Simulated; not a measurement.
**Sn: pressure series**

Start from Sn in the diamond structure (space group Fd-3m, No. 227; a = 6.656 Å).

Cell and atoms are relaxed at each pressure.

Calculations: PBE (PAW; 420 eV plane waves; spin-orbit coupling left out), earlier PAW set.

Notes on the quantities. enthalpy: H = E + PV relative to the base's energy.

```csv
change,density,enthalpy,shortest interatomic distance
base,5.35 g/cm³,–,2.882 Å
pressure −2 GPa,[?],-0.47 eV/atom,2.946 Å
pressure −1 GPa,5.19 g/cm³,-0.23 eV/atom,2.912 Å
pressure 0.3 GPa,5.39 g/cm³,+0.07 eV/atom,2.874 Å
pressure 0.7 GPa,5.45 g/cm³,+0.16 eV/atom,2.864 Å
pressure 1.5 GPa,5.55 g/cm³,+0.34 eV/atom,[?]
pressure 3 GPa,5.74 g/cm³,+0.66 eV/atom,2.815 Å
pressure 5 GPa,5.96 g/cm³,+1.09 eV/atom,[?]
pressure 7.5 GPa,6.20 g/cm³,+1.59 eV/atom,2.744 Å
pressure 10 GPa,6.41 g/cm³,+2.08 eV/atom,2.714 Å
```

Task: Complete the table.

Result: 
- pressure −2 GPa, density: 5.01 g/cm³
- pressure 1.5 GPa, shortest interatomic distance: 2.846 Å
- pressure 5 GPa, shortest interatomic distance: 2.780 Å

Load acts through the strain it causes; cell and atoms are relaxed under it. Whether these cells are dynamically stable was not tested. This is grey tin (α-Sn), which turns to the denser white tin (β-Sn) on warming to near room temperature even without pressure, and pressure favours white tin further. That phase was not computed, so the compressed cells here can lie past the real transition.
